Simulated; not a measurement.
Ga2S3: Ga → Sn

Take Ga2S3 (space group P-3m1, No. 164; a = 3.537 Å, c = 9.226 Å) as the base.

It is then changed as follows: full substitution Ga → Sn; the structure is relaxed again.

Level of theory: Kohn–Sham DFT with the r2SCAN functional, run with PAW and 500 eV plane waves, no SOC. Settings: 14×14×5 k-points, 0.05 eV Fermi–Dirac smearing, for the changed cell.

| quantity | base | changed | shift |
|---|---|---|---|
| density | 3.91 g/cm³ | 4.62 g/cm³ | +0.70 g/cm³ |
| lattice parameter a | 3.537 Å | 3.874 Å | +0.337 Å |
| c/a ratio | 2.608 | 2.382 | -0.227 |
| space group | P-3m1 (No. 164) | P-3m1 (No. 164) | – |
| shortest interatomic distance | 2.334 Å | 2.611 Å | +0.276 Å |
| band gap | 0.71 eV | zero | – |

Final structure:

```
CELL_PARAMETERS angstrom
      3.87448     0.00000     0.00000
     -1.93724     3.35540     0.00000
      0.00000     0.00000     9.22802
ATOMIC_POSITIONS crystal
  Sn 0.33333 0.66667 0.18456
  Sn 0.66667 0.33333 0.81544
  S  0.00000 0.00000 0.00000
  S  0.33333 0.66667 0.66959
  S  0.66667 0.33333 0.33041
```

A substituted structure can be a hypothetical phase: it was relaxed in the symmetry of its start and not tested for stability. Ga2S3 in this structure type is a model phase that may not exist. Whether a small gap is open or closed can change with the level of theory.
